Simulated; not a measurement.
# BaZrO3: response to strain

The reference is BaZrO3 in the cubic perovskite structure (space group Pm-3m, No. 221; a = 4.227 Å). Axes: x, y, z lie along the cube axes.

Strains are applied to the cell and any free atomic positions relax; under biaxial strain the out-of-plane vector relaxes too.

All numbers come from DFT with PBE, PAW potentials and a 420 eV plane-wave cutoff, no spin-orbit coupling.

Candidates:
(a) biaxial strain +2.00 %, plane normal [111], relaxed out of plane
(b) biaxial strain +0.50 %, plane normal [111], relaxed out of plane
(c) biaxial strain +2.50 %, plane normal [111], relaxed out of plane

Notes on the quantities. energy relative to the base: free energy F.

**Question.** Order them by energy relative to the base, highest first.

**Answer.** (c) biaxial strain +2.50 %, plane normal [111], relaxed out of plane (+16 meV/atom), (a) biaxial strain +2.00 %, plane normal [111], relaxed out of plane (+10 meV/atom), (b) biaxial strain +0.50 %, plane normal [111], relaxed out of plane (+0.6 meV/atom)

No phonon test of stability was made.
